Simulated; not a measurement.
**Thickness series in KBr**

Base system: KBr in the rock salt structure (space group Fm-3m, No. 225; a = 6.608 Å). Axes: x, y, z lie along the cube axes.

Free-standing slabs (2 atom(s) a layer) normal to the z axis with 15 Å of vacuum; in-plane cell held at bulk.

Level of theory: r2SCAN/PAW, no SOC.

Computed cases, in order: 1 layer; 2 layers; 3 layers; 4 layers; 5 layers; 6 layers; 7 layers.

Q: Between which two neighbouring cases does the gap turn between direct and indirect?

A: Between 1 layer (5.09 eV, indirect, M → Γ) and 2 layers (5.18 eV, direct at Γ). The whole series: 1 layer: 5.09 eV, indirect, M → Γ; 2 layers: 5.18 eV, direct at Γ; 3 layers: 5.13 eV, direct at Γ; 4 layers: 5.12 eV, direct at Γ; 5 layers: 5.11 eV, direct at Γ; 6 layers: 5.10 eV, direct at Γ; 7 layers: 5.09 eV, direct at Γ.

Whether these cells are dynamically stable was not tested. Labels are those of the standard path for the cell's own space group.
